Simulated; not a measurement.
Structures of equal composition on the (111) surface of silicon: C on one of 4 surface atoms, Cl on every dangling bond; C on one of 4 atoms under the surface, Cl on every dangling bond. The slabs share one bottom face, and each structure is named by its start. These are constructed structures in small cells; real faces may alloy, dewet or reconstruct in larger ones, and not all known structures of the face are among them. Slabs of about 14 Å, Fermi-Dirac smearing of 0.025 eV. Bottom of the slabs: built like the top, H on every dangling bond, free. Relaxed from the named starts with such symmetry as they have, on meshes of like density; energies extrapolated to zero smearing; spin only where a row says so; no spin-orbit coupling, no U. Brackets mark spin-polarised runs, whose order is one that fits the cell. Where a second, spin-polarised start was run, the lower counts.

Computed with PBE (plane waves to 420 eV, PAW).

Problem. Rank these by energy per 1x1 cell (lowest first), as PBE gives it.

Solution. C on one of 4 atoms under the surface, Cl on every dangling bond (0.000 eV), C on one of 4 surface atoms, Cl on every dangling bond (0.309 eV)
